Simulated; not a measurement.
Input:

```
CELL_PARAMETERS angstrom
     -0.03777     2.52061     2.52061
      2.52061    -0.03777     2.52061
      2.52061     2.52061    -0.03777
ATOMIC_POSITIONS crystal
  Sn 0.99899 0.99899 0.99899
  C  0.25101 0.25101 0.25101
```

Method: PBE with spin-orbit coupling, rigid bands (plane waves, PAW). Condition of this run: biaxial stress in (111) of -5 GPa (compression positive) (the target of the relaxation). How the cell was made: cell and atoms relaxed with PBEsol, then loaded as said.

Q: Predict the dilute holes' conductivity mass at 300 K from the diagonal element σ_xx (n e² τ/σ_xx, Cartesian axes as in the cell above). Is it the same in all directions?

A: 0.40 mₑ, and the same from σ_yy and σ_zz. It isn't isotropic, though: the conductivity tensor has large positive off-diagonal elements, so holes are much lighter along [111] than in the (111) plane.

Q: What conductivity effective mass do dilute electrons have at 300 K?

A: 0.078 mₑ.

Q: And the band gap?

A: 0.55 eV at this level; semilocal functionals usually fall short of the measured gap.

Rigid bands, one relaxation time for all states, no polarons. Geometry: cell and atoms relaxed with PBEsol.

Computed structure with no diffraction record at hand here (it may be known, metastable or hypothetical): SnC (R3m).
